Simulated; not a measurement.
The reference is SiC (space group P6_3mc, No. 186; a = 3.078 Å, c = 15.107 Å).

Structures relaxed with r2SCAN, PAW, 500 eV (no spin-orbit coupling).

Base:

Simulated powder pattern, Co Kα, λ = 1.79026 Å (kinematic, ideal powder, no thermal factors, no anomalous dispersion; the 10 strongest lines at most, above 2 %, up to 2θ = 90°):

| 2θ (°) | I/Imax (%) | hkl |
|---|---|---|
| 39.87 | 56 | (101) |
| 41.65 | 67 | (006) |
| 41.72 | 100 | (102) |
| 44.66 | 60 | (103) |
| 48.53 | 24 | (104) |
| 71.03 | 30 | (108) |
| 71.12 | 60 | (110) |
| 78.13 | 28 | (109) |
| 85.94 | 50 | (116) |
| 85.98 | 12 | (202) |

The change: an isotropic linear strain of +0.80 %, atoms relaxed at fixed cell.

Q: Where do the lines fall after the change?

A: 
Simulated powder pattern, Co Kα, λ = 1.79026 Å (kinematic, ideal powder, no thermal factors, no anomalous dispersion; the 10 strongest lines at most, above 2 %, up to 2θ = 90°):

```tsv
2θ (°)	d (Å)	I/Imax (%)	hkl
39.54	2.646	56	(101)
41.30	2.538	67	(006)
41.37	2.534	100	(102)
44.28	2.375	59	(103)
48.12	2.195	24	(104)
70.38	1.553	31	(108)
70.47	1.552	61	(110)
77.39	1.432	28	(109)
85.09	1.324	49	(116)
85.14	1.323	12	(202)
```

The indices refer to the base's conventional cell; one index is shown for lines that coincide.

Whether these cells are dynamically stable was not tested.
